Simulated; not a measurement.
O on the 1x1 (10-10) surface of wurtzite ZnO (cut with top plane O + Zn), one in a 1x1 cell, energies for each (17.4 Å²). Energies are against ½ O2(g), without zero-point or thermal terms; each row is named by its start (#2, #3: further inequivalent places of a kind).

Host crystal: wurtzite ZnO, with a band gap (PBE, scalar-relativistic without spin-orbit coupling).

Computed with PBE (plane waves to 420 eV, PAW).

Model: 17-atom slab, 9.4 Å thick at the start under the adsorbate (thin: gaps and levels are the slab's own), 6x4x1 mesh, Fermi-Dirac 0.01 eV, dipole correction, 8 atoms held, the rest relaxed; each run with such symmetry as its start has; spin-polarised, no spin-orbit, no U, no dispersion correction.

A negative adsorption energy means that the adsorbate is more stable on the surface than in its reference. Starts that drift may end in the same place. Heights count from the host atoms within 0.3 Å of the top one. Moments of ungapped slabs depend on the mesh.

```csv
starting site,E_ads (eV),height (Å),nearest host atom (Å),bonded to,change of the vacuum step (eV),lateral drift (Å),moment (μB)
top O (the adsorbate paired with a surface O atom),1.16,1.05,O 1.49,O + Zn,1.28,0.7,0.1
top Zn,1.90,1.41,Zn 1.89,Zn,1.74,1.7,1.9
top Zn #2,2.61,1.45,Zn 2.12,Zn,1.24,0.2,2.0
over O at depth 0.9 Å (the adsorbate paired with a surface O atom),1.39,0.03,O 1.54,O + 2 Zn,-0.47,0.1,0.0
hollow O-O-Zn-Zn-Zn (the adsorbate broke or entered a bond of the host),1.67,0.97,Zn 1.94,2 Zn,1.57,1.3,2.0
hollow beside O (the adsorbate paired with a surface O atom),1.16,1.05,O 1.49,O + Zn,1.24,0.8,0.1
bridge Zn-Zn (span 3.3 Å) (the adsorbate broke or entered a bond of the host),1.67,0.97,Zn 1.94,2 Zn,1.57,0.6,2.0
bridge Zn-Zn (span 3.3 Å) #2,1.81,1.05,Zn 1.91,2 Zn,0.87,0.5,2.0
```
